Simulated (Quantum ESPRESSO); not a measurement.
## Worked example: self-consistent single point of PbO (P4/nmm, 4 atoms in the cell) in Quantum ESPRESSO

Level of theory: PBE, GBRV 1.5 ultrasoft (PBE) pseudopotentials (plane waves; Quantum ESPRESSO 7.5).

The input file:

```fortran
&CONTROL
    calculation = 'scf'
    prefix = 'run'
    outdir = './tmp'
    pseudo_dir = './'
    verbosity = 'high'
    tprnfor = .true.
    tstress = .true.
/
&SYSTEM
    ibrav = 6
    celldm(1) = 7.6471622674
    celldm(3) = 1.315116203211
    nat = 4
    ntyp = 2
    ecutwfc = 40
    ecutrho = 200
    occupations = 'smearing'
    smearing = 'fd'
    degauss = 0.0073499
/
&ELECTRONS
    conv_thr = 1e-10
/
ATOMIC_SPECIES
Pb   207.2000  pb_pbe_v1.uspp.F.UPF
O     15.9990  o_pbe_v1.2.uspp.F.UPF
ATOMIC_POSITIONS {crystal}
Pb    0.5000000000    0.0000000000    0.2259700000
Pb    0.0000000000    0.5000000000    0.7740300000
O     0.5000000000    0.5000000000    0.0000000000
O     0.0000000000    0.0000000000    0.0000000000
K_POINTS {automatic}
6 6 4  1 1 1
```

Output (repeated stretches shortened):

```
     G-vector sticks info
     --------------------
     sticks:   dense  smooth     PW     G-vecs:    dense   smooth      PW
     Sum         941     749    221                28105    20125    3185

     bravais-lattice index     =            6
     lattice parameter (alat)  =       7.6472  a.u.
     unit-cell volume          =     588.1188 (a.u.)^3
     number of atoms/cell      =            4
     number of atomic types    =            2
     number of electrons       =        40.00
     number of Kohn-Sham states=           24
     kinetic-energy cutoff     =      40.0000  Ry
     charge density cutoff     =     200.0000  Ry
     scf convergence threshold =      1.0E-10
     mixing beta               =       0.7000
     number of iterations used =            8  plain     mixing
     Exchange-correlation= SLA  PW   PBE  PBE
                           (   1   4   3   4   0   0   0)

     crystal axes: (cart. coord. in units of alat)
               a(1) = (   1.000000   0.000000   0.000000 )
               a(2) = (   0.000000   1.000000   0.000000 )
               a(3) = (   0.000000   0.000000   1.315116 )

     reciprocal axes: (cart. coord. in units 2 pi/alat)
               b(1) = (  1.000000  0.000000  0.000000 )
               b(2) = (  0.000000  1.000000  0.000000 )
               b(3) = (  0.000000  0.000000  0.760389 )

     ./pb_pbe_v1.uspp.F.UPF
     Pseudo is Ultrasoft + core correction, Zval = 14.0
     Using radial grid of  899 points,  6 beta functions with:
     Q(r) pseudized with  6 coefficients,  rinner =    1.000   1.000   1.000
                                                       1.000   1.000

     ./o_pbe_v1.2.uspp.F.UPF
     Pseudo is Ultrasoft + core correction, Zval =  6.0
     Using radial grid of  737 points,  5 beta functions with:
     Q(r) pseudized with  8 coefficients,  rinner =    0.900   0.900   0.900
                                                       0.900   0.900

     atomic species   valence    mass     pseudopotential
     Pb               14.00   207.20000     Pb( 1.00)
     O                 6.00    15.99900     O ( 1.00)

     16 Sym. Ops., with inversion, found ( 8 have fractional translation)

     point group D_4h(4/mmm)
     there are 10 classes
   Cartesian axes

     site n.     atom                  positions (alat units)
         1        Pb     tau(   1) = (   0.5000000   0.0000000   0.2971768  )
         2        Pb     tau(   2) = (   0.0000000   0.5000000   1.0179394  )
         3        O      tau(   3) = (   0.5000000   0.5000000   0.0000000  )
         4        O      tau(   4) = (   0.0000000   0.0000000   0.0000000  )

   Crystallographic axes

     site n.     atom                  positions (cryst. coord.)
         1        Pb     tau(   1) = (  0.5000000  0.0000000  0.2259700  )
         2        Pb     tau(   2) = (  0.0000000  0.5000000  0.7740300  )
         3        O      tau(   3) = (  0.5000000  0.5000000  0.0000000  )
         4        O      tau(   4) = (  0.0000000  0.0000000  0.0000000  )

     number of k points=    12  Fermi-Dirac smearing, width (Ry)=  0.0073
                       cart. coord. in units 2pi/alat
        k(    1) = (   0.0833333   0.0833333   0.0950486), wk =   0.1111111
        k(    2) = (   0.0833333   0.0833333   0.2851459), wk =   0.1111111
        k(    3) = (   0.0833333   0.2500000   0.0950486), wk =   0.2222222
   [... 9 lines left out ...]

     Dense  grid:    28105 G-vectors     FFT dimensions: (  36,  36,  45)

     Smooth grid:    20125 G-vectors     FFT dimensions: (  32,  32,  45)

     Initial potential from superposition of free atoms

     starting charge      39.9953, renormalised to      40.0000

     negative rho (up, down):  2.989E-02 0.000E+00

     Self-consistent Calculation

     iteration #  1     ecut=    40.00 Ry     beta= 0.70
     Davidson diagonalization with overlap

---- Real-time Memory Report at c_bands before calling an iterative solver
           131 MiB given to the printing process from OS
            37 MiB allocation reported by mallinfo(arena+hblkhd)
------------------
     ethr =  1.00E-02,  avg # of iterations =  2.3

     negative rho (up, down):  2.683E-02 0.000E+00

     total energy              =    -392.07249954 Ry
     estimated scf accuracy    <       1.53988650 Ry

     iteration #  2     ecut=    40.00 Ry     beta= 0.70
     Davidson diagonalization with overlap

---- Real-time Memory Report at c_bands before calling an iterative solver
           153 MiB given to the printing process from OS
            48 MiB allocation reported by mallinfo(arena+hblkhd)
------------------
     ethr =  3.85E-03,  avg # of iterations =  4.1

     negative rho (up, down):  2.940E-02 0.000E+00

     total energy              =    -391.07565860 Ry
     estimated scf accuracy    <      11.21283827 Ry

     iteration #  3     ecut=    40.00 Ry     beta= 0.70
     Davidson diagonalization with overlap

---- Real-time Memory Report at c_bands before calling an iterative solver
           155 MiB given to the printing process from OS
            48 MiB allocation reported by mallinfo(arena+hblkhd)
------------------
     ethr =  3.85E-03,  avg # of iterations =  3.0

     negative rho (up, down):  2.918E-02 0.000E+00

     total energy              =    -392.95471356 Ry
     estimated scf accuracy    <       0.13475231 Ry

   [... 27 blocks of this kind left out ...]

     iteration # 31     ecut=    40.00 Ry     beta= 0.70
     Davidson diagonalization with overlap

---- Real-time Memory Report at c_bands before calling an iterative solver
           163 MiB given to the printing process from OS
            52 MiB allocation reported by mallinfo(arena+hblkhd)
------------------
     ethr =  1.68E-12,  avg # of iterations =  6.8

     negative rho (up, down):  2.891E-02 0.000E+00

     total energy              =    -392.94740250 Ry
     estimated scf accuracy    <          1.0E-10 Ry

     iteration # 32     ecut=    40.00 Ry     beta= 0.70
     Davidson diagonalization with overlap

---- Real-time Memory Report at c_bands before calling an iterative solver
           163 MiB given to the printing process from OS
            52 MiB allocation reported by mallinfo(arena+hblkhd)
------------------
     ethr =  2.54E-13,  avg # of iterations =  4.8

     negative rho (up, down):  2.891E-02 0.000E+00

     End of self-consistent calculation

          k = 0.0833 0.0833 0.0950 (  2503 PWs)   bands (ev):

   -10.3360  -9.9733  -8.3782  -8.3709  -8.3276  -8.3213  -8.2631  -8.2283
    -8.2131  -8.1918  -8.1607  -6.9076   0.1124   1.4513   3.6017   3.7987
     5.8034   5.8079   6.2279   7.4384   9.9269  12.0069  12.4582  13.0660

     occupation numbers
     1.0000   1.0000   1.0000   1.0000   1.0000   1.0000   1.0000   1.0000
     1.0000   1.0000   1.0000   1.0000   1.0000   1.0000   1.0000   1.0000
     1.0000   1.0000   1.0000   1.0000   0.0000   0.0000   0.0000   0.0000

          k = 0.0833 0.0833 0.2851 (  2517 PWs)   bands (ev):

   -10.3292  -9.9685  -8.3558  -8.3540  -8.3321  -8.3116  -8.2651  -8.2393
    -8.2368  -8.1981  -8.1641  -6.9028  -0.4872   2.3860   3.5970   3.8719
     5.7526   6.0061   6.2262   6.9022   9.7462  10.9576  11.8092  13.0113

     occupation numbers
     1.0000   1.0000   1.0000   1.0000   1.0000   1.0000   1.0000   1.0000
     1.0000   1.0000   1.0000   1.0000   1.0000   1.0000   1.0000   1.0000
     1.0000   1.0000   1.0000   1.0000   0.0000   0.0000   0.0000   0.0000

   [... 10 blocks of this kind left out ...]

     the Fermi energy is     8.4438 ev

!    total energy              =    -392.94740250 Ry
     estimated scf accuracy    <          1.4E-11 Ry
     smearing contrib. (-TS)   =      -0.00000111 Ry
     internal energy E=F+TS    =    -392.94740139 Ry

     The total energy is F=E-TS. E is the sum of the following terms:
     one-electron contribution =    -128.98803152 Ry
     hartree contribution      =      92.56112953 Ry
     xc contribution           =    -141.39479851 Ry
     ewald contribution        =    -215.12570089 Ry

     convergence has been achieved in  32 iterations

     negative rho (up, down):  2.891E-02 0.000E+00

     Forces acting on atoms (cartesian axes, Ry/au):

     atom    1 type  1   force =     0.00000000    0.00000000   -0.00867347
     atom    2 type  1   force =     0.00000000    0.00000000    0.00867347
     atom    3 type  2   force =     0.00000000    0.00000000    0.00000000
     atom    4 type  2   force =     0.00000000    0.00000000    0.00000000

     Total force =     0.012266     Total SCF correction =     0.000025

     negative rho (up, down):  2.891E-02 0.000E+00
          total   stress  (Ry/bohr**3)                   (kbar)     P=       -2.07
  -0.00000770   0.00000000   0.00000000           -1.13        0.00        0.00
   0.00000000  -0.00000770   0.00000000            0.00       -1.13        0.00
   0.00000000   0.00000000  -0.00002688            0.00        0.00       -3.95

   JOB DONE.
```

The run converged in 32 iterations.

The starting cell comes from a database of computed structures (which also holds hypothetical and non-ambient phases and stackings), without a prior relaxation at this level. Its lattice was rescaled by a random factor within 2.5 % of one.

Cost on one core of a shared machine: roughly 60 s.
